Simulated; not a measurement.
F on the 1x1 (101) surface of tetragonal ZrO2 (a metastable polymorph) (cut with top plane O), one in a 2x1 cell, energies for each (46.4 Å²). Energies are against ½ F2(g), without zero-point or thermal terms; each row is named by its start (#2, #3: further inequivalent places of a kind).

The numbers are results of PBE (plane waves to 420 eV, PAW), not measurements.

Slab: 37 atoms, 7.6 Å thick at the start under the adsorbate (thin: gaps and levels are the slab's own); k 3x3x1, smearing 0.01 eV, dipole-corrected; 16 atoms held, the rest relaxed; each run with such symmetry as its start has; spin-polarised, no spin-orbit, no U, no dispersion correction.

A negative adsorption energy means that the adsorbate is more stable on the surface than in its reference. Starts that drift may end in the same place. Heights count from the host atoms within 0.3 Å of the top one. Moments of ungapped slabs depend on the mesh.

| starting site | E_ads (eV) | height (Å) | nearest host atom (Å) | bonded to | change of the vacuum step (eV) | lateral drift (Å) | moment (μB) |
|---|---|---|---|---|---|---|---|
| top O | -1.19 | 1.35 | Zr 1.95 | Zr | 0.74 | 1.8 | 1.0 |
| top O #2 | -1.72 | 1.34 | Zr 1.92 | Zr | 0.93 | 1.9 | 1.0 |
| top Zr | -1.19 | 1.35 | Zr 1.95 | Zr | 0.74 | 0.1 | 1.0 |
| over Zr at depth 1.0 Å | -1.67 | 1.52 | Zr 1.91 | Zr | 0.82 | 0.1 | 1.0 |
| over O at depth 1.5 Å | -0.54 | 0.94 | O 2.10 | 2 Zr | 0.38 | 0.4 | 1.0 |
| hollow beside Zr | -1.19 | 1.35 | Zr 1.95 | Zr | 0.74 | 1.0 | 1.0 |
| hollow O-O-O-Zr-Zr over O at depth 1.8 Å | -1.67 | 1.52 | Zr 1.91 | Zr | 0.81 | 2.1 | 1.0 |
| bridge O-Zr (span 2.0 Å) (the adsorbate broke or entered a bond of the host) | -1.48 | 0.62 | Zr 1.95 | Zr | 0.75 | 0.3 | 1.0 |
| bridge O-O (span 4.1 Å) | -1.85 | 1.32 | Zr 1.93 | Zr | 0.73 | 0.9 | 1.0 |
